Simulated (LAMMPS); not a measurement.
Molecular dynamics of a melt made from Cu (fcc), 256 atoms, at 1770 K and 5 GPa, brought to that temperature within a few picoseconds.

All values are model results, not measurements: MD with a machine-learned potential, pair style snap, file Cu_Zuo_JPCA2020.quadratic.snap; code LAMMPS.

Problem. Estimate the state found, the self-diffusion coefficient of Cu (not corrected for cell size), the coordination number, the mean frequency of the vibrational (phonon) density of states, the enthalpy per atom for this model (on the potential's own energy zero, where the fcc crystal at 0 K and zero pressure has -4.101 eV/atom).

Solution. state found: liquid; self-diffusion coefficient of Cu (not corrected for cell size): (5.1 ± 0.2) × 10^-5 cm²/s; coordination number: 13.1 (counted to 3.54 Å); mean frequency of the vibrational (phonon) density of states: 4.4 THz; enthalpy per atom: -3.075 ± 0.001 eV/atom.

Caution: a run this short can hold a crystal over, or a liquid under, the potential's own melting point, which these runs don't give.
